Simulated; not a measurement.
The parent structure is GaAs in the zinc blende structure (space group F-43m, No. 216; a = 5.6656 Å).

Levels (PAW, earlier PAW set): r2SCAN (500 eV, no SOC); HSE06+SOC (420 eV, spin-orbit coupling included).

Its gap is 0.97 eV with r2SCAN and 1.25 eV with HSE06+SOC.

Now apply this change: cell and atoms relaxed at a pressure of 45 GPa.

With r2SCAN the gap becomes 1.03 eV.

Q: If the HSE06+SOC correction stayed the same, what would the HSE06+SOC gap be, and what does the HSE06+SOC run give?

A: A rigid correction of +0.28 eV gives 1.31 eV. The HSE06+SOC run gives 1.17 eV, so the correction itself changes by -0.14 eV.

Single points use the geometry relaxed with r2SCAN. The hybrid gap comes from the SCF mesh plus the semilocal run's edge points and a few special points and is an upper bound. The spin-orbit shifts are approximate. Load acts through the strain it causes; cell and atoms are relaxed under it. Whether these cells are dynamically stable was not tested. Measured, GaAs leaves this structure (for a Cmcm phase) near 15 GPa (room temperature; as listed in arXiv:1906.07825).
